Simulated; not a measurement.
Unnamed-code run on TiSi2 (Fddd, 6 atoms in the cell): self-consistent single point.

Computed with PBE, PAW files (plane waves; the unnamed code).

```
TiSi2
1.0
    0.00000     4.12204     4.26759
    2.39214     0.00000     4.26759
    2.39214     4.12204     0.00000
Ti Si
2 4
Cartesian
  2.39214   4.12204   4.26759
  3.58821   6.18307   6.40138
  2.39214   6.90385   4.26759
  2.39214   1.34024   4.26759
  1.19607   3.40126   2.13379
  1.19607   0.72078   2.13379
```

Reference input (self-consistent single point, DFT, PBE, plane waves, PAW files): kpoints.mp_grid.grid = 11 11 11; hamiltonian.xc = pbe; hamiltonian.pseudopotentials = {kind: paw} (an earlier, softer set of the program's PAW files); scf.occupations.method = cold; scf.occupations.width = 0.0073 Ry. This run's input differs from it in these lines:

Unnamed-code input:
```diff
@@ -19,3 +19,3 @@
 scf:
-  occupations: { method: cold, width: 0.0073 Ry }
+  occupations: { method: cold, width: 0.0007 Ry }
 output:
```

The program printed (abridged):

```
SCF iter   1: F=—  HF=-7546.525930 eV  |F-HF|=—  |Δ(HF+E_count)|=         —  Δρ=3.67e-2  dr2=1.97e0  ethr=3.10e-3  ⟨swp⟩=6.6  Hψ=26967  notcnv=0
all-band conjugate gradients solve this SCF's bands
preconditioner: auto → Kerker (q_TF=auto, 2.410 Å⁻¹)
SCF iter   2: F=—  HF=-7546.143368 eV  |F-HF|=—  |Δ(HF+E_count)|=   3.83e-1  S|Δr|=    0.00e0  Δρ=2.27e-2  dr2=6.59e-1  ethr=3.10e-3  ⟨swp⟩=1.5  Hψ=7485  notcnv=0  defer=113
   [... lines left out ...]
SCF iter   5: F=—  HF=-7545.921718 eV  |F-HF|=—  |Δ(HF+E_count)|=   4.19e-5  S|Δr|=    0.00e0  Δρ=1.52e-4  dr2=1.50e-5  ethr=1.01e-6  ⟨swp⟩=2.2  Hψ=7143  notcnv=0  defer=326
SCF iter   6: F=—  HF=-7545.921708 eV  |F-HF|=—  |Δ(HF+E_count)|=   9.40e-6  S|Δr|=    0.00e0  Δρ=2.60e-5  dr2=4.50e-7  ethr=3.75e-8  ⟨swp⟩=2.1  Hψ=8160  notcnv=0  defer=326
SCF iter   7: F=-7545.921708 eV  HF=-7545.921708 eV  |F-HF|=4.32e-9  |Δ(HF+E_count)|=   5.27e-8  S|Δr|=    0.00e0  Δρ=3.91e-6  dr2=1.07e-8  ethr=2.50e-10  ⟨swp⟩=9.9  Hψ=24316  notcnv=0
SCF 1 converged in 7 iterations: F = -7545.921708 eV  dr2 = 1.07e-8
Stability not checked (fill_not_monotonic)
Free energy (F): -7545.921708 eV
Internal energy: -7545.921737 eV  (E = F + TS)
E sigma→0 (E₀):  -7545.921718 eV
Entropy (-TS):   0.000028 eV (0.005 meV/atom)
Fermi energy:    12.543185 eV
--- Forces (eV/Å), atoms counted from 1 ---
  atom   1  Ti     0.00000000    -0.00000000     0.00000000
  atom   2  Ti    -0.00000000     0.00000000     0.00000000
  atom   3  Si     0.00000000    -0.00588080     0.00000000
  atom   4  Si    -0.00000000     0.00588080     0.00000000
  atom   5  Si    -0.00000000     0.00588080     0.00000000
  atom   6  Si     0.00000000    -0.00588080     0.00000000
--- Stress (GPa, compression-positive) ---
        1.503106       0.000000      -0.000000
        0.000000       1.008992       0.000000
       -0.000000       0.000000       2.173359
  P = ⅓ Tr σ = 1.5618 GPa (15.618 kbar)
  The stress holds the Pulay correction. Without it, at fixed plane waves, as pw.x and ABINIT print it: P = 1.5310 GPa
```

The run converged in 7 iterations. Against the reference run the free energy stays essentially unchanged (within 1 meV/atom), the pressure stays at 1.56 GPa and the largest force goes from 0.017 to 0.006 eV/Å. The smaller force isn't a sign of a better result: TiSi2 is a metal, and with so narrow a smearing the fixed 11×11×11 mesh may sample its Fermi surface too coarsely. Only a denser mesh could tell how much of the change is sampling error.

The starting cell comes from a database of computed structures (which also holds hypothetical and non-ambient phases and stackings), without a prior relaxation at this level. Its lattice was rescaled by a random factor within 2.5 % of one. Spin polarisation is off. The unnamed code's pressure includes its estimate of the finite-basis (Pulay) stress.
